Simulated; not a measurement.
```
CELL_PARAMETERS angstrom
      3.86904     0.00000     0.00000
      0.00000     5.46735     0.00000
      0.00000     0.00000    38.81618
ATOMIC_POSITIONS crystal
  Si 0.00000 0.99869 0.00053
  Si 0.50000 0.24657 0.00035
  Si 0.50000 0.48786 0.05055
  Si 0.00000 0.73729 0.04947
  Si 0.00000 0.98926 0.09942
  Si 0.50000 0.23911 0.10023
  Si 0.50000 0.48886 0.14989
  Si 0.00000 0.73873 0.14940
  Si 0.00000 0.98900 0.19931
  Si 0.50000 0.23886 0.19963
  Si 0.50000 0.48887 0.24937
  Si 0.00000 0.73876 0.24920
  Si 0.00000 0.98894 0.29906
  Si 0.50000 0.23883 0.29914
  Si 0.50000 0.48887 0.34892
  Si 0.00000 0.73877 0.34892
  Si 0.00000 0.98894 0.39877
  Si 0.50000 0.23883 0.39869
  Si 0.50000 0.48887 0.44846
  Si 0.00000 0.73876 0.44864
  Si 0.00000 0.98900 0.49853
  Si 0.50000 0.23886 0.49821
  Si 0.50000 0.48886 0.54794
  Si 0.00000 0.73873 0.54843
  Si 0.00000 0.98926 0.59841
  Si 0.50000 0.23911 0.59760
  Si 0.50000 0.48786 0.64728
  Si 0.00000 0.73729 0.64836
  Si 0.00000 0.99869 0.69730
  Si 0.50000 0.24657 0.69748
  Al 0.50000 0.52146 0.74744
  P  0.00000 0.77842 0.74792
  Al 0.00000 0.03377 0.79833
  P  0.50000 0.28451 0.79882
  Al 0.50000 0.53267 0.84892
  P  0.00000 0.78413 0.84892
  Al 0.00000 0.03377 0.89951
  P  0.50000 0.28451 0.89901
  Al 0.50000 0.52146 0.95039
  P  0.00000 0.77842 0.94991
```

Values marked by level come from PBE (plane waves to 420 eV, PAW); HSE06 (plane waves to 420 eV, PAW). Geometries and values that name no level are of the first. Spin–orbit coupling is left out; PBE gaps are too small against experiment. Its k-point mesh 6×5×1, Fermi–Dirac width 0.01 eV. HSE06 ran on meshes of its own (5×4×5); its edges and gaps are taken over the mesh and over extra points off it, mostly where PBE has its edges.

Task: This cell holds two materials in layers. Name them, and give its gap and band alignment.

Result: A (110) superlattice of 15 layers of Si and 5 of AlP (both in the zinc blende type), in-plane lattice that of Si; the cell holds Si30Al5P5. Offsets are the edge of AlP less that of Si.
strain of bulk AlP held on this lattice, in plane and along the normal: -0.66 and -0.74 %, then +0.45 %
PBE gap of the superlattice over the mesh and listed points off it: 0.68 eV
valence offset, AlP less Si (PBE): -0.88 eV
conduction offset, AlP less Si (PBE): +0.07 eV
alignment (PBE): type I (straddling)
valence offset, AlP less Si (HSE06 edges on the PBE line-up): -1.02 eV
conduction offset, AlP less Si (HSE06 edges on the PBE line-up): +0.06 eV
